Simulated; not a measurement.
A structure of (BaZrO3)5/(SrHfO3)3 cubic perovskite (001) superlattice on SrHfO3 (SrHfO3 held in this type, which need not be the stable form; untilted, as the cell's symmetry holds it, where a distortion can lie lower) off equilibrium:

```yaml
crystal:
  lattice:
    - [4.15038, 0.00000, 0.00000]
    - [0.00000, 4.15038, 0.00000]
    - [0.00000, 0.00000, 34.14036]
  atoms:
    - { symbol: Ba, position: [0.00000, 0.00000, 0.00000] }
    - { symbol: O, position: [0.50000, 0.50000, 0.00000] }
    - { symbol: Zr, position: [0.50000, 0.50000, 0.06353] }
    - { symbol: O, position: [0.50000, 0.00000, 0.06353] }
    - { symbol: O, position: [0.00000, 0.50000, 0.06353] }
    - { symbol: Ba, position: [0.00000, 0.00000, 0.12706] }
    - { symbol: O, position: [0.50000, 0.50000, 0.12706] }
    - { symbol: Zr, position: [0.50000, 0.50000, 0.19059] }
    - { symbol: O, position: [0.50000, 0.00000, 0.19059] }
    - { symbol: O, position: [0.00000, 0.50000, 0.19059] }
    - { symbol: Ba, position: [0.00000, 0.00000, 0.25412] }
    - { symbol: O, position: [0.50000, 0.50000, 0.25412] }
    - { symbol: Zr, position: [0.50000, 0.50000, 0.31765] }
    - { symbol: O, position: [0.50000, 0.00000, 0.31765] }
    - { symbol: O, position: [0.00000, 0.50000, 0.31765] }
    - { symbol: Ba, position: [0.00000, 0.00000, 0.38118] }
    - { symbol: O, position: [0.50000, 0.50000, 0.38118] }
    - { symbol: Zr, position: [0.50000, 0.50000, 0.44471] }
    - { symbol: O, position: [0.50000, 0.00000, 0.44471] }
    - { symbol: O, position: [0.00000, 0.50000, 0.44471] }
    - { symbol: Ba, position: [0.00000, 0.00000, 0.50824] }
    - { symbol: O, position: [0.50000, 0.50000, 0.50824] }
    - { symbol: Zr, position: [0.50000, 0.50000, 0.57177] }
    - { symbol: O, position: [0.50000, 0.00000, 0.57177] }
    - { symbol: O, position: [0.00000, 0.50000, 0.57177] }
    - { symbol: Sr, position: [0.00000, 0.00000, 0.63392] }
    - { symbol: O, position: [0.50000, 0.50000, 0.63392] }
    - { symbol: Hf, position: [0.50000, 0.50000, 0.69471] }
    - { symbol: O, position: [0.50000, 0.00000, 0.69471] }
    - { symbol: O, position: [0.00000, 0.50000, 0.69471] }
    - { symbol: Sr, position: [0.00000, 0.00000, 0.75549] }
    - { symbol: O, position: [0.50000, 0.50000, 0.75549] }
    - { symbol: Hf, position: [0.50000, 0.50000, 0.81628] }
    - { symbol: O, position: [0.50000, 0.00000, 0.81628] }
    - { symbol: O, position: [0.00000, 0.50000, 0.81628] }
    - { symbol: Sr, position: [0.00000, 0.00000, 0.87706] }
    - { symbol: O, position: [0.50000, 0.50000, 0.87706] }
    - { symbol: Hf, position: [0.50000, 0.50000, 0.93784] }
    - { symbol: O, position: [0.50000, 0.00000, 0.93784] }
    - { symbol: O, position: [0.00000, 0.50000, 0.93784] }
```

Level of theory: PBE (plane waves to 420 eV, PAW). Spin–orbit coupling is left out. Its k-point mesh 6×6×1, Fermi–Dirac width 0.01 eV.

Problem. What forces act on the atoms (eV/Å, in the order given), and what is the pressure?

Solution. 
| atom | Fx | Fy | Fz |
|---|---|---|---|
| Ba1 | 0.000 | 0.000 | 0.100 |
| O2 | 0.000 | 0.000 | 0.310 |
| Zr3 | 0.000 | 0.000 | 0.027 |
| O4 | 0.000 | 0.000 | 0.003 |
| O5 | 0.000 | 0.000 | 0.003 |
| Ba6 | 0.000 | 0.000 | -0.003 |
| O7 | 0.000 | 0.000 | -0.003 |
| Zr8 | 0.000 | 0.000 | -0.002 |
| O9 | 0.000 | 0.000 | 0.001 |
| O10 | 0.000 | 0.000 | 0.001 |
| Ba11 | 0.000 | 0.000 | -0.001 |
| O12 | 0.000 | 0.000 | 0.001 |
| Zr13 | 0.000 | 0.000 | -0.002 |
| O14 | 0.000 | 0.000 | 0.001 |
| O15 | 0.000 | 0.000 | 0.001 |
| Ba16 | 0.000 | 0.000 | -0.002 |
| O17 | 0.000 | 0.000 | -0.001 |
| Zr18 | 0.000 | 0.000 | 0.004 |
| O19 | 0.000 | 0.000 | 0.003 |
| O20 | 0.000 | 0.000 | 0.003 |
| Ba21 | 0.000 | 0.000 | -0.017 |
| O22 | 0.000 | 0.000 | -0.060 |
| Zr23 | 0.000 | 0.000 | -0.170 |
| O24 | 0.000 | 0.000 | 0.163 |
| O25 | 0.000 | 0.000 | 0.163 |
| Sr26 | 0.000 | 0.000 | -0.046 |
| O27 | 0.000 | 0.000 | -0.443 |
| Hf28 | 0.000 | 0.000 | -0.034 |
| O29 | 0.000 | 0.000 | 0.002 |
| O30 | 0.000 | 0.000 | 0.002 |
| Sr31 | 0.000 | 0.000 | 0.001 |
| O32 | 0.000 | 0.000 | 0.009 |
| Hf33 | 0.000 | 0.000 | -0.008 |
| O34 | 0.000 | 0.000 | -0.001 |
| O35 | 0.000 | 0.000 | -0.001 |
| Sr36 | 0.000 | 0.000 | 0.021 |
| O37 | 0.000 | 0.000 | 0.091 |
| Hf38 | 0.000 | 0.000 | 0.253 |
| O39 | 0.000 | 0.000 | -0.184 |
| O40 | 0.000 | 0.000 | -0.184 |

Pressure: 1.36 GPa.
